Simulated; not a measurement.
Start of a relaxation of (Si)11/(AlP)9 zinc blende (110) superlattice on Si:

```
CELL_PARAMETERS angstrom
      3.86904     0.00000     0.00000
      0.00000     5.46735     0.00000
      0.00000     0.00000    38.90686
ATOMIC_POSITIONS crystal
  Si 0.00000 0.00000 0.00000
  Si 0.50000 0.25000 0.00000
  Si 0.50000 0.50000 0.04972
  Si 0.00000 0.75000 0.04972
  Si 0.00000 0.00000 0.09944
  Si 0.50000 0.25000 0.09944
  Si 0.50000 0.50000 0.14917
  Si 0.00000 0.75000 0.14917
  Si 0.00000 0.00000 0.19889
  Si 0.50000 0.25000 0.19889
  Si 0.50000 0.50000 0.24861
  Si 0.00000 0.75000 0.24861
  Si 0.00000 0.00000 0.29833
  Si 0.50000 0.25000 0.29833
  Si 0.50000 0.50000 0.34805
  Si 0.00000 0.75000 0.34805
  Si 0.00000 0.00000 0.39777
  Si 0.50000 0.25000 0.39777
  Si 0.50000 0.50000 0.44750
  Si 0.00000 0.75000 0.44750
  Si 0.00000 0.00000 0.49722
  Si 0.50000 0.25000 0.49722
  Al 0.50000 0.50000 0.54725
  P  0.00000 0.75000 0.54725
  Al 0.00000 0.00000 0.59759
  P  0.50000 0.25000 0.59759
  Al 0.50000 0.50000 0.64793
  P  0.00000 0.75000 0.64793
  Al 0.00000 0.00000 0.69827
  P  0.50000 0.25000 0.69827
  Al 0.50000 0.50000 0.74861
  P  0.00000 0.75000 0.74861
  Al 0.00000 0.00000 0.79895
  P  0.50000 0.25000 0.79895
  Al 0.50000 0.50000 0.84929
  P  0.00000 0.75000 0.84929
  Al 0.00000 0.00000 0.89963
  P  0.50000 0.25000 0.89963
  Al 0.50000 0.50000 0.94997
  P  0.00000 0.75000 0.94997
```

These are PBE (plane waves to 420 eV, PAW) values and carry that method's errors. Spin–orbit coupling is left out. Its k-point mesh 6×5×1, Fermi–Dirac width 0.01 eV.

Held fixed: cell quantities a, b, angles; free forces relaxed under 0.02 eV/Å.

What does it relax into, and how much energy is released?

The energy falls by 0.174 eV, and the end has space group Pmm2, which the start had and the run cannot lower.

```
CELL_PARAMETERS angstrom
      3.86904     0.00000     0.00000
      0.00000     5.46735     0.00000
      0.00000     0.00000    38.90546
ATOMIC_POSITIONS crystal
  Si 0.00000 0.98999 0.00050
  Si 0.50000 0.23795 0.00016
  Si 0.50000 0.47916 0.05027
  Si 0.00000 0.72858 0.04932
  Si 0.00000 0.98047 0.09914
  Si 0.50000 0.23028 0.09985
  Si 0.50000 0.48007 0.14939
  Si 0.00000 0.72995 0.14900
  Si 0.00000 0.98023 0.19881
  Si 0.50000 0.23011 0.19900
  Si 0.50000 0.48010 0.24861
  Si 0.00000 0.73000 0.24861
  Si 0.00000 0.98023 0.29841
  Si 0.50000 0.23011 0.29822
  Si 0.50000 0.48007 0.34782
  Si 0.00000 0.72995 0.34822
  Si 0.00000 0.98047 0.39808
  Si 0.50000 0.23028 0.39737
  Si 0.50000 0.47916 0.44694
  Si 0.00000 0.72858 0.44790
  Si 0.00000 0.98999 0.49672
  Si 0.50000 0.23795 0.49706
  Al 0.50000 0.51248 0.54697
  P  0.00000 0.76964 0.54721
  Al 0.00000 0.02483 0.59745
  P  0.50000 0.27556 0.59829
  Al 0.50000 0.52354 0.64835
  P  0.00000 0.77504 0.64776
  Al 0.00000 0.02326 0.69821
  P  0.50000 0.27472 0.69846
  Al 0.50000 0.52322 0.74861
  P  0.00000 0.77496 0.74861
  Al 0.00000 0.02326 0.79900
  P  0.50000 0.27472 0.79876
  Al 0.50000 0.52354 0.84887
  P  0.00000 0.77504 0.84946
  Al 0.00000 0.02483 0.89977
  P  0.50000 0.27556 0.89893
  Al 0.50000 0.51248 0.95025
  P  0.00000 0.76964 0.95001
```
